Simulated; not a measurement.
Step 2 of the relaxation of Ni vacancy in NiAl (Pm-3m), charge 0: positions (Å) and forces (eV/Å). The numbers are results of PBE, PAW (plane waves to 420 eV), not measurements. 4×4×4 shifted k-points, no spin polarisation. The relaxation began from host sites. No random moves were made, so the site's symmetry is held.

```
53
Lattice="8.6790 0.0000 0.0000 0.0000 8.6790 0.0000 0.0000 0.0000 8.6790" Properties=species:S:1:pos:R:3:forces:R:3 pbc="T T T"
Al     1.4263     1.4263     1.4263   -0.0985   -0.0985   -0.0985
Al     1.4489     1.4489     4.3395    0.0241    0.0241    0.0000
Ni     0.0000     0.0000     2.9126    0.0000    0.0000    0.1610
Al     1.4263     1.4263     7.2527   -0.0985   -0.0985    0.0985
Ni     0.0000     0.0000     5.7664    0.0000    0.0000   -0.1610
Al     1.4489     4.3395     1.4489    0.0241    0.0000    0.0241
Ni     0.0000     2.9126     0.0000    0.0000    0.1610    0.0000
Al     1.4425     4.3395     4.3395    0.0014    0.0000    0.0000
Ni     0.0000     2.8860     2.8860    0.0000   -0.0227   -0.0227
Al     1.4489     4.3395     7.2301    0.0241    0.0000   -0.0241
Ni     0.0000     2.8860     5.7929    0.0000   -0.0227    0.0227
Al     1.4263     7.2527     1.4263   -0.0985    0.0985   -0.0985
Ni     0.0000     5.7664     0.0000    0.0000   -0.1610    0.0000
Al     1.4489     7.2301     4.3395    0.0241   -0.0241    0.0000
Ni     0.0000     5.7929     2.8860    0.0000    0.0227   -0.0227
Al     1.4263     7.2527     7.2527   -0.0985    0.0985    0.0985
Ni     0.0000     5.7929     5.7929    0.0000    0.0227    0.0227
Al     4.3395     1.4489     1.4489    0.0000    0.0241    0.0241
Ni     2.9126     0.0000     0.0000    0.1610    0.0000    0.0000
Al     4.3395     1.4425     4.3395    0.0000    0.0014    0.0000
Ni     2.8860     0.0000     2.8860   -0.0227    0.0000   -0.0227
Al     4.3395     1.4489     7.2301    0.0000    0.0241   -0.0241
Ni     2.8860     0.0000     5.7929   -0.0227    0.0000    0.0227
Al     4.3395     4.3395     1.4425    0.0000    0.0000    0.0014
Ni     2.8860     2.8860     0.0000   -0.0227   -0.0227    0.0000
Al     4.3395     4.3395     4.3395    0.0000    0.0000    0.0000
Ni     2.8884     2.8884     2.8884   -0.0013   -0.0013   -0.0013
Al     4.3395     4.3395     7.2365    0.0000    0.0000   -0.0014
Ni     2.8884     2.8884     5.7906   -0.0013   -0.0013    0.0013
Al     4.3395     7.2301     1.4489    0.0000   -0.0241    0.0241
Ni     2.8860     5.7929     0.0000   -0.0227    0.0227    0.0000
Al     4.3395     7.2365     4.3395    0.0000   -0.0014    0.0000
Ni     2.8884     5.7906     2.8884   -0.0013    0.0013   -0.0013
Al     4.3395     7.2301     7.2301    0.0000   -0.0241   -0.0241
Ni     2.8884     5.7906     5.7906   -0.0013    0.0013    0.0013
Al     7.2527     1.4263     1.4263    0.0985   -0.0985   -0.0985
Ni     5.7664     0.0000     0.0000   -0.1610    0.0000    0.0000
Al     7.2301     1.4489     4.3395   -0.0241    0.0241    0.0000
Ni     5.7929     0.0000     2.8860    0.0227    0.0000   -0.0227
Al     7.2527     1.4263     7.2527    0.0985   -0.0985    0.0985
Ni     5.7929     0.0000     5.7929    0.0227    0.0000    0.0227
Al     7.2301     4.3395     1.4489   -0.0241    0.0000    0.0241
Ni     5.7929     2.8860     0.0000    0.0227   -0.0227    0.0000
Al     7.2365     4.3395     4.3395   -0.0014    0.0000    0.0000
Ni     5.7906     2.8884     2.8884    0.0013   -0.0013   -0.0013
Al     7.2301     4.3395     7.2301   -0.0241    0.0000   -0.0241
Ni     5.7906     2.8884     5.7906    0.0013   -0.0013    0.0013
Al     7.2527     7.2527     1.4263    0.0985    0.0985   -0.0985
Ni     5.7929     5.7929     0.0000    0.0227    0.0227    0.0000
Al     7.2301     7.2301     4.3395   -0.0241   -0.0241    0.0000
Ni     5.7906     5.7906     2.8884    0.0013    0.0013   -0.0013
Al     7.2527     7.2527     7.2527    0.0985    0.0985    0.0985
Ni     5.7906     5.7906     5.7906    0.0013    0.0013    0.0013
```

The cell's energy here lies 0.035 eV above the relaxed end, reached after 4 steps.
